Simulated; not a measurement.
Start of a relaxation of (CdSe)4/(HgS)5 zinc blende (111) superlattice on HgS (CdSe and HgS held in this type, which need not be the stable form):

```
CELL_PARAMETERS angstrom
      4.23682     0.00000     0.00000
     -2.11841     3.66919     0.00000
      0.00000     0.00000    31.91494
ATOMIC_POSITIONS crystal
  Cd 0.00000 0.00000 0.00000
  Se 0.00000 0.00000 0.08589
  Cd 0.33333 0.66667 0.11452
  Se 0.33333 0.66667 0.20041
  Cd 0.66667 0.33333 0.22904
  Se 0.66667 0.33333 0.31492
  Cd 0.00000 0.00000 0.34355
  Se 0.00000 0.00000 0.42944
  Hg 0.33333 0.66667 0.45730
  S  0.33333 0.66667 0.53859
  Hg 0.66667 0.33333 0.56569
  S  0.66667 0.33333 0.64698
  Hg 0.00000 0.00000 0.67408
  S  0.00000 0.00000 0.75537
  Hg 0.33333 0.66667 0.78246
  S  0.33333 0.66667 0.86375
  Hg 0.66667 0.33333 0.89085
  S  0.66667 0.33333 0.97214
```

Calculation: PBE (plane waves to 420 eV, PAW). Scalar-relativistic, without spin–orbit coupling. Its k-point mesh 9×9×1, Fermi–Dirac width 0.01 eV.

Held fixed: cell quantities a, b, angles; free forces relaxed under 0.02 eV/Å.

Question: What does it relax into, and how much energy is released?

Answer: The energy falls by 0.107 eV, and the end has space group P3m1, which the start had and the run cannot lower.

```
CELL_PARAMETERS angstrom
      4.23682     0.00000     0.00000
     -2.11841     3.66919     0.00000
      0.00000     0.00000    32.01422
ATOMIC_POSITIONS crystal
  Cd 0.00000 0.00000 0.99849
  Se 0.00000 0.00000 0.08226
  Cd 0.33333 0.66667 0.11364
  Se 0.33333 0.66667 0.19709
  Cd 0.66667 0.33333 0.22849
  Se 0.66667 0.33333 0.31196
  Cd 0.00000 0.00000 0.34339
  Se 0.00000 0.00000 0.42685
  Hg 0.33333 0.66667 0.46028
  S  0.33333 0.66667 0.54035
  Hg 0.66667 0.33333 0.56776
  S  0.66667 0.33333 0.64852
  Hg 0.00000 0.00000 0.67580
  S  0.00000 0.00000 0.75663
  Hg 0.33333 0.66667 0.78381
  S  0.33333 0.66667 0.86471
  Hg 0.66667 0.33333 0.89194
  S  0.66667 0.33333 0.97300
```
